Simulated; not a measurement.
Tetragonal perovskite PbTiO3, equilibrium lattice constant a

Reference value: 3.88 Å (measured, 0 K, extrapolated to 0 K; as tabulated in Zhang et al. (2017), arXiv:1702.04817).

| level (code) | value (Å) | difference (%) |
|---|---|---|
| LDA | 3.855 | -0.64 |
| revPBE | 3.857 | -0.59 |
| PBEsol-D3(BJ) | 3.873 | -0.18 |
| PBE0 | 3.809 | -1.83 |

Closest of the ranked levels: PBEsol-D3(BJ) (-0.18 %). Farthest off among them: PBE0 (-1.83 %). Within 1 %: LDA, revPBE, PBEsol-D3(BJ).

The measured value isn't corrected to a static lattice, so vibrations enter the comparison.  Density-functional levels without +SOC have no spin–orbit coupling. The length a alone doesn't judge the cell: c comes out at 4.055 Å (LDA), 4.956 Å (revPBE), 4.024 Å (PBEsol-D3(BJ)) and 4.665 Å (PBE0). revPBE and PBE0 stretch the cell far too much along c (supertetragonality), so revPBE's close a doesn't mean a good structure. Cutoffs and k meshes differ between the levels. The program's density-functional and Hartree–Fock values are scalar-relativistic unless marked +SOC, with PAW data made under PBE.

Differences are worked out from the printed values.

The program is a code for electronic structure.
